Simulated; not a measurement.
Start of a relaxation of (Si,Ti)O2 alloy cell TiO4Si (hypothetical, with Si and Ti ordered on the cation sites of the polar orthorhombic Pca2_1 parent structure), prepared with a machine-learned potential:

```xyz
24
Lattice="5.3281 0.0000 0.0000 0.0000 8.7205 0.0000 0.0000 0.0000 4.7422" Properties=species:S:1:pos:R:3 pbc="T T T"
Si     3.1221     3.2338     1.4164
Ti     3.1043     7.6666     1.4445
Ti     4.8878     3.3063     3.8157
Si     4.8700     7.5941     3.7876
Si     2.2060     1.1265     3.7876
Ti     2.2238     5.4142     3.8156
Ti     0.4403     1.0540     1.4445
Si     0.4581     5.4867     1.4164
O      4.5372     4.3519     0.6685
O      4.7258     8.5635     0.4885
O      3.2664     4.2033     2.8596
O      3.4550     8.7122     3.0397
O      0.7909     0.0083     3.0397
O      0.6023     4.5173     2.8596
O      2.0617     0.1570     0.4885
O      1.8732     4.3686     0.6685
O      2.0389     2.0585     2.2646
O      1.8788     6.4159     2.1016
O      0.7852     2.0557    -0.2695
O      0.6251     6.4188    -0.1065
O      3.2892     2.3017    -0.1065
O      3.4493     6.6648    -0.2695
O      4.5429     2.3046     2.1016
O      4.7030     6.6620     2.2646
```

Method: PBE (plane waves to 420 eV, PAW). No spin–orbit coupling; the runs are not spin-polarised. Its k-point mesh 4×2×4, Fermi–Dirac width 0.01 eV.

Held fixed: nothing of the cell; free forces relaxed under 0.03 eV/Å.

What does it relax into, and how much energy is released?

The energy falls by 0.035 eV, and the end has space group Pna2_1, which the ordered start already had (Pca2_1 is that of the parent structure without the Si/Ti order) and the run cannot lower.

```xyz
24
Lattice="5.3261 0.0000 0.0000 0.0000 8.7338 0.0000 0.0000 0.0000 4.7232" Properties=species:S:1:pos:R:3 pbc="T T T"
Si     3.1199     3.2197     1.4111
Ti     3.0790     7.6870     1.4399
Ti     4.9102     3.3201     3.8015
Si     4.8692     7.5866     3.7727
Si     2.2061     1.1472     3.7727
Ti     2.2471     5.4137     3.8015
Ti     0.4159     1.0468     1.4399
Si     0.4569     5.5141     1.4111
O      4.5428     4.3683     0.6534
O      4.7258     8.5826     0.4813
O      3.2634     4.2157     2.8429
O      3.4464     8.7352     3.0150
O      0.7833    -0.0014     3.0150
O      0.6003     4.5181     2.8429
O      2.0627     0.1512     0.4813
O      1.8797     4.3655     0.6534
O      2.0248     2.0694     2.2530
O      1.8698     6.4165     2.1119
O      0.7932     2.0495    -0.2497
O      0.6382     6.4363    -0.1086
O      3.3013     2.2975    -0.1086
O      3.4563     6.6843    -0.2497
O      4.5329     2.3174     2.1119
O      4.6879     6.6644     2.2530
```
